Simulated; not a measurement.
Start of a relaxation of (Ga,Tl)As alloy cell Ga7TlAs8 (zinc blende start), prepared with a machine-learned potential:

```xyz
16
Lattice="0.0000 5.8403 5.8403 5.8403 0.0000 5.8403 5.8403 5.8403 0.0000" Properties=species:S:1:pos:R:3 pbc="T T T"
Ga    -0.0055     0.0000     0.0000
Ga     2.9201     2.9257     0.0000
Ga     2.9201     0.0000     2.9257
Tl     5.8403     2.9201     2.9201
Ga     0.0000     2.9201     2.9201
Ga     2.9201     5.8403     2.9146
Ga     2.9201     2.9146     5.8403
Ga     5.8458     5.8402     5.8403
As     1.4570     1.4631     1.4631
As     4.2891     4.4713     1.3689
As     4.2891     1.3689     4.4713
As     7.3914     4.4713     4.4713
As     1.4570     4.3772     4.3772
As     4.3832     7.3033     4.3772
As     4.3832     4.3772     7.3033
As     7.3914     7.2092     7.2092
```

All values below come from PBE (plane waves to 420 eV, PAW). No spin–orbit coupling. Its k-point mesh 4×4×4, Fermi–Dirac width 0.01 eV.

Held fixed: nothing of the cell; free forces relaxed under 0.03 eV/Å.

What does it relax into, and how much energy is released?

The energy falls by 0.028 eV, and the end has space group F-43m, which the start had and the run cannot lower.

```xyz
16
Lattice="0.0000 5.8245 5.8245 5.8245 0.0000 5.8245 5.8245 5.8245 0.0000" Properties=species:S:1:pos:R:3 pbc="T T T"
Ga     0.0008     0.0000     0.0000
Ga     2.9122     2.9114     0.0000
Ga     2.9122     0.0000     2.9114
Tl     5.8245     2.9122     2.9122
Ga     0.0000     2.9122     2.9122
Ga     2.9122     5.8245     2.9130
Ga     2.9122     2.9130     5.8245
Ga     5.8236     5.8245     5.8245
As     1.4556     1.4566     1.4566
As     4.2935     4.4432     1.3813
As     4.2935     1.3813     4.4432
As     7.3554     4.4432     4.4432
As     1.4556     4.3678     4.3678
As     4.3689     7.2811     4.3678
As     4.3689     4.3678     7.2811
As     7.3554     7.2058     7.2058
```
